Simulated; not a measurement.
Name crystals whose mean free path at 300 K lies between 10.8 and 16.9 nm and whose logarithmic mean phonon energy lies between 14 and 22 meV, by PBEsol, DFPT electron-phonon coupling, linearised Boltzmann equation.

Many crystals can fit; among those computed here:
- NiSb (P6_3/mmc): 12.0 nm, 14.5 meV
- NbRh$_{3}$ (Pm-3m): 13.3 nm, 22 meV
- TaRh3 (Pm-3m): 14.0 nm, 21 meV
- NiSi2 (Fm-3m): 13.5 nm, 19.2 meV
- NbZn₃ (Pm-3m): 14.3 nm, 18.5 meV

Metals; harmonic phonons alone scatter; means over directions. The mean free path is weighted by the current that each state carries. Halving the electron mesh moves these values by up to 3 %; q meshes are mostly untested. Some of the runs warned that the eigensolver left states short of its tolerance. Spin-orbit coupling is left out.

Formula and space group known from diffraction (Crystallography Open Database), not checked to be the room-temperature form: NbRh3 (Pm-3m), NbZn3 (Pm-3m), NiSb (P6_3/mmc), TaRh3 (Pm-3m). Treated as nonmagnetic (a ferromagnetic start lost its moment, other orders weren't tried): NiSb (P6_3/mmc), NiSi2 (Fm-3m). The missing spin-orbit coupling matters most for TaRh3 (Pm-3m).
